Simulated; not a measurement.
## What biaxial strain +0.42 %, plane normal [111], relaxed out of plane does to Li2S

The parent structure is Li2S in the anti-fluorite structure (space group Fm-3m, No. 225; a = 5.7057 Å). Axes: x, y, z lie along the cube axes.

The change: tensile biaxial strain of 0.42 % in the plane normal to [111], as in epitaxy on a mismatched substrate; the out-of-plane cell vector and the atoms relax.

Method: DFT with PBE, PAW potentials and a 420 eV plane-wave cutoff, no spin-orbit coupling. Γ-centred 10×10×10 mesh, Fermi–Dirac width 0.05 eV.

The volume per atom increases by 0.10 Å³, from 15.48 Å³ to 15.58 Å³ and the space group goes from Fm-3m (No. 225) to R-3m (No. 166). The shortest interatomic distance decreases by 0.003 Å to 2.468 Å and the energy stays essentially unchanged. The pressure (mean of the normal stresses, compression positive) goes from zero to -0.26 GPa and the band gap decreases by 0.01 eV to 3.38 eV. The gap character comes out as indirect, Γ → F and the smallest direct gap falls by 0.05 eV to 4.20 eV. The electron mass remains 0.64 mₑ along k, 0.34 mₑ across (at X) and the hole mass comes out as 0.31 mₑ out of plane, 2.3 mₑ in plane (at Γ). The valence-band top at Γ (three highest levels, from the VBM) becomes 0.00, -0.02, -0.02 eV (base: 0.00, 0.00, 0.00 eV) and the valley order (the lowest conduction-band minima on the path, energy above the VBM, named in the base's zone) becomes X along [001] 3.38 eV; Γ 4.20 eV (base: X along ⟨100⟩ 3.39 eV; Γ 4.25 eV). The out-of-plane strain amounts to -0.19 %.

Masses are band curvatures over ±0.01 Å⁻¹ around the edge. Along k means along the line from Γ to the band edge. Whether these cells are dynamically stable was not tested. Labels are those of the standard path for the cell's own space group.
